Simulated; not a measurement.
Subject: the energy of configuration A over configuration B. The value is E(A) − E(B).

Cell A: a supercell of 128 sites of Si (diamond, Fd-3m) with two times Te on a Si site (3 Si at 2.58 Å); the closest two of these centres are 3.3 Å apart; spin state with PBE: run without spin, k-point mesh 2×2×2.
```
CELL_PARAMETERS angstrom
     15.47147     0.00000     0.00000
      7.73573    13.39868     0.00000
      7.73573     4.46623    12.63240
ATOMIC_POSITIONS crystal
  Si 0.06249 0.06247 0.06247
  Si 0.00005 0.99998 0.99998
  Si 0.06191 0.06290 0.31229
  Si 0.99994 0.00036 0.24963
  Si 0.06191 0.06290 0.56290
  Si 0.99862 0.00174 0.49982
  Si 0.06249 0.06247 0.81258
  Si 0.99994 0.00036 0.75008
  Si 0.06191 0.31229 0.06290
  Si 0.99994 0.24963 0.00036
  Si 0.06210 0.31263 0.31263
  Si 0.99976 0.25000 0.25000
  Si 0.06191 0.31229 0.56290
  Si 0.99976 0.25000 0.50023
  Si 0.06208 0.31215 0.81288
  Si 0.99994 0.24963 0.75008
  Si 0.06191 0.56290 0.06290
  Si 0.99862 0.49982 0.00174
  Si 0.06191 0.56290 0.31229
  Si 0.99976 0.50023 0.25000
  Si 0.05731 0.56302 0.56302
  Si 0.99862 0.49982 0.49982
  Si 0.05731 0.56302 0.81664
  Si 0.00046 0.49955 0.75000
  Si 0.06249 0.81258 0.06247
  Si 0.99994 0.75008 0.00036
  Si 0.06208 0.81288 0.31215
  Si 0.99994 0.75008 0.24963
  Si 0.05731 0.81664 0.56302
  Si 0.00046 0.75000 0.49955
  Si 0.06208 0.81288 0.81288
  Si 0.00046 0.75000 0.75000
  Si 0.31221 0.06248 0.06248
  Si 0.24985 0.99994 0.99994
  Si 0.31240 0.06227 0.31267
  Si 0.24934 0.00152 0.24920
  Si 0.31221 0.06248 0.56283
  Si 0.24934 0.00152 0.49993
  Si 0.31271 0.06154 0.81288
  Si 0.24985 0.99994 0.75026
  Si 0.31240 0.31267 0.06227
  Si 0.24934 0.24920 0.00152
  Si 0.31240 0.31267 0.31267
  Si 0.25000 0.25000 0.25000
  Si 0.31288 0.30865 0.56334
  Si 0.24934 0.24920 0.49993
  Si 0.31288 0.30865 0.81513
  Si 0.24978 0.24904 0.75059
  Si 0.31221 0.56283 0.06248
  Si 0.24934 0.49993 0.00152
  Si 0.31288 0.56334 0.30865
  Si 0.24934 0.49993 0.24920
  Te 0.27711 0.57430 0.57430
  Si 0.23982 0.49193 0.49193
  Si 0.31288 0.56334 0.81513
  Si 0.23982 0.49193 0.77633
  Si 0.31271 0.81288 0.06154
  Si 0.24985 0.75026 0.99994
  Si 0.31288 0.81513 0.30865
  Si 0.24978 0.75059 0.24904
  Si 0.31288 0.81513 0.56334
  Si 0.23982 0.77633 0.49193
  Si 0.31271 0.81288 0.81288
  Si 0.24978 0.75059 0.75059
  Si 0.56265 0.06256 0.06256
  Si 0.50029 0.00002 0.00002
  Si 0.56265 0.06256 0.31224
  Si 0.49979 0.00096 0.24962
  Si 0.56316 0.06098 0.56257
  Si 0.50029 0.00002 0.49967
  Si 0.56316 0.06098 0.81330
  Si 0.50010 0.00023 0.74983
  Si 0.56265 0.31224 0.06256
  Si 0.49979 0.24962 0.00096
  Si 0.56272 0.31191 0.31191
  Si 0.49979 0.24962 0.24962
  Si 0.57268 0.28617 0.57057
  Si 0.49962 0.24737 0.49916
  Si 0.56272 0.31191 0.81346
  Si 0.49962 0.24737 0.75385
  Si 0.56316 0.56257 0.06098
  Si 0.50029 0.49967 0.00002
  Si 0.57268 0.57057 0.28617
  Si 0.49962 0.49916 0.24737
  Si 0.57268 0.57057 0.57057
  Te 0.53539 0.48820 0.48820
  Si 0.56316 0.56257 0.81330
  Si 0.49962 0.49916 0.75385
  Si 0.56316 0.81330 0.06098
  Si 0.50010 0.74983 0.00023
  Si 0.56272 0.81346 0.31191
  Si 0.49962 0.75385 0.24737
  Si 0.56316 0.81330 0.56257
  Si 0.49962 0.75385 0.49916
  Si 0.56250 0.81250 0.81250
  Si 0.50010 0.74983 0.74983
  Si 0.81245 0.06252 0.06252
  Si 0.75001 0.00003 0.00003
  Si 0.81256 0.06214 0.31242
  Si 0.75001 0.00003 0.24992
  Si 0.81388 0.06076 0.56268
  Si 0.75059 0.99960 0.49960
  Si 0.81256 0.06214 0.81287
  Si 0.75059 0.99960 0.75021
  Si 0.81256 0.31242 0.06214
  Si 0.75001 0.24992 0.00003
  Si 0.81204 0.31250 0.31250
  Si 0.75042 0.24962 0.24962
  Si 0.81204 0.31250 0.56295
  Si 0.75519 0.24586 0.49948
  Si 0.81256 0.31242 0.81287
  Si 0.75042 0.24962 0.75035
  Si 0.81388 0.56268 0.06076
  Si 0.75059 0.49960 0.99960
  Si 0.81204 0.56295 0.31250
  Si 0.75519 0.49948 0.24586
  Si 0.81388 0.56268 0.56268
  Si 0.75519 0.49948 0.49948
  Si 0.81274 0.56227 0.81250
  Si 0.75059 0.49960 0.75021
  Si 0.81256 0.81287 0.06214
  Si 0.75059 0.75021 0.99960
  Si 0.81256 0.81287 0.31242
  Si 0.75042 0.75035 0.24962
  Si 0.81274 0.81250 0.56227
  Si 0.75059 0.75021 0.49960
  Si 0.81274 0.81250 0.81250
  Si 0.75040 0.74987 0.74987
```

Cell B: a supercell of 128 sites of Si (diamond, Fd-3m) with two times Te on a Si site (4 Si at 2.68 Å); the closest two of these centres are 10.9 Å apart; spin state with PBE: run without spin, k-point mesh 2×2×2.
```xyz
128
Lattice="15.4715 0.0000 0.0000 7.7357 13.3987 0.0000 7.7357 4.4662 12.6324" Properties=species:S:1:pos:R:3 pbc="T T T"
Si     2.1910     1.2649     0.8945
Te     0.0000     0.0000     0.0000
Si     3.8790     2.2396     3.9537
Si     1.9473     1.1243     3.2111
Si     5.8005     3.3489     7.0915
Si     3.8679     2.2331     6.3162
Si     7.7357     4.4662     9.9490
Si     5.7630     3.3273     9.4421
Si     3.8790     4.4741     0.7936
Si     1.9473     3.4022    -0.0104
Si     5.7981     5.5849     3.9492
Si     3.8697     4.4636     3.1562
Si     7.7357     6.7008     7.0915
Si    21.2765     5.5809     6.3166
Si     9.6732     7.8212    10.2597
Si     7.7357     6.7442     9.4421
Si     5.8005     7.8023     0.7936
Si     3.8679     6.6993     0.0000
Si     7.7357     8.9196     3.9537
Si     5.8050     7.8156     3.1562
Si     9.6572    10.0547     7.1098
Si     7.7357     8.9325     6.3162
Si    11.5924    11.1720    10.2699
Si     9.6710    10.0519     9.4724
Si     7.7357    10.8688     0.8945
Si     5.7630    10.0112    -0.0104
Si     9.6732    12.2801     3.9540
Si     7.7357    11.1502     3.2111
Si    11.5924    13.4066     7.1098
Si    25.1425    12.2813     6.3196
Si    13.5347    14.5095    10.2597
Si    11.6018    13.3960     9.4724
Si     5.8142     1.1223     0.7936
Si     3.9200    -0.0147    -0.0104
Si     7.7357     2.2288     3.9492
Si     5.8004     1.1195     3.1562
Si     9.6709     3.3489     7.0915
Si    15.4715    15.6355     6.3166
Si    11.6100     4.4667    10.2597
Si     9.7085     3.3273     9.4421
Si     7.7357     4.4662     0.7849
Si     5.8004     3.3489     0.0034
Si     9.6734     5.5849     3.9492
Si     7.7357     4.4662     3.1581
Si    11.5972     6.6956     7.1075
Si     9.6665     5.5809     6.3166
Si    13.5340     7.8138    10.2702
Si    11.6036     6.6993     9.4743
Si     9.6709     7.8023     0.7936
Si     7.7357     6.7009     0.0034
Si    11.5972     8.9329     3.9435
Si     9.6665     7.8156     3.1562
Si    13.2805    10.1974     7.2107
Si    11.5514     8.9178     6.3058
Si    15.4715    11.1697    10.2702
Si    13.5242    10.0567     9.5273
Si    11.6100    11.1619     0.7913
Si     9.7085    10.0112    -0.0104
Si    13.5340    12.2875     3.9435
Si    11.6036    11.1656     3.1581
Si    15.4715    13.4061     7.1075
Si    13.5242    12.3346     6.3058
Si    17.4082    14.5095    10.2597
Si    15.4715    13.3987     9.4743
Si     9.6572     1.1223     0.7936
Si     7.7357     0.0000     0.0000
Si    11.5924     2.2396     3.9537
Si    17.4068    14.5181     3.1562
Si    13.5363     3.3360     7.1098
Si    11.6036     2.2331     6.3162
Si    15.4715     4.4533    10.2699
Si    13.5407     3.3494     9.4724
Si    11.5924     4.4741     0.7936
Si     9.6710     3.3489     0.0034
Si    13.5347     5.5770     3.9435
Si    11.6018     4.4636     3.1562
Si    15.4715     6.4026     7.2107
Si    13.4987     5.5450     6.3058
Si    17.4090     7.8138    10.2702
Si    15.4715     6.6839     9.5273
Si    13.5363     7.8152     0.7753
Si    11.6036     6.6993     0.0000
Si    15.4715     8.9325     3.6328
Si    13.4987     7.7935     3.1259
Si    17.6624    10.1974     7.2107
Te    15.4715     8.9325     6.3162
Si    19.3505    11.1720    10.2699
Si    17.4187    10.0567     9.5273
Si    15.4715    11.1670     0.7753
Si    13.5407    10.0472     0.0004
Si    17.4090    12.2875     3.9435
Si    15.4715    11.2104     3.1259
Si    19.3505    13.4066     7.1098
Si    17.4187    12.3346     6.3058
Si    21.2695    14.5174    10.2654
Si    19.3412    13.3960     9.4724
Si    13.2805     1.2649     0.8945
Si    11.5514    -0.0147    -0.0104
Si    15.4715     2.2372     3.9540
Si    13.5242     1.1243     3.2111
Si    17.4067     3.3360     7.1098
Si    23.2072    15.6334     6.3196
Si    19.3329     4.4667    10.2597
Si    17.4022     3.3494     9.4724
Si    15.4715     4.4736     0.7913
Si    13.5242     3.4022    -0.0104
Si    17.4082     5.5770     3.9435
Si    15.4715     4.4662     3.1581
Si    19.3457     6.6956     7.1075
Si    17.4442     5.5450     6.3058
Si    21.2697     7.8212    10.2597
Si    19.3393     6.6993     9.4743
Si    17.4067     7.8152     0.7753
Si    15.4715     6.7030     0.0004
Si    19.3457     8.9329     3.9435
Si    17.4442     7.7935     3.1259
Si    21.2857    10.0547     7.1098
Si    19.3915     8.9178     6.3058
Si    23.2072    11.1613    10.2654
Si    21.2719    10.0519     9.4724
Si    19.3329    11.1619     0.7913
Si    17.4022    10.0472     0.0004
Si    21.2697    12.2801     3.9540
Si    19.3393    11.1656     3.1581
Si    23.2072    13.3987     7.1011
Si    21.2719    12.2813     6.3196
Si    25.1449    14.5174    10.2654
Si    23.2072    13.3987     9.4743
```

All numbers come from an electronic-structure code, plane waves with PAW, the program's default PAW set, cutoff 500 eV. The structures are at rest with PBE, within the held lattices; other levels are single points on them. Neutral cells; Fermi-Dirac smearing of at most 0.05 eV in the solids, energies taken to zero width. The lattices are those relaxed with PBE, so at other levels the solids can be strained. Larger cells are relaxed from a start prepared with the learned potential CHGNet, on a coarser mesh till forces fall under 0.03 eV/Å, which some starts already meet. A dispersion term (D3(BJ), or D4 for r2SCAN) was computed beside these levels and is taken off wherever the name lacks it. Static lattices, no vibrational contributions. Cells are local rest points, mostly with their start's symmetry. The runs are scalar-relativistic, without spin-orbit coupling. Values are for these cell sizes. Cell A has symmetry R-3m within 0.02 Å and got no random move, so less symmetric positions, which may lie lower, weren't tried. Cell B has symmetry P-43m within 0.02 Å and got no random move, so less symmetric positions, which may lie lower, weren't tried.

Problem. What value does r2SCAN give?

Solution. -0.62 eV for A less B, so A lies lower.
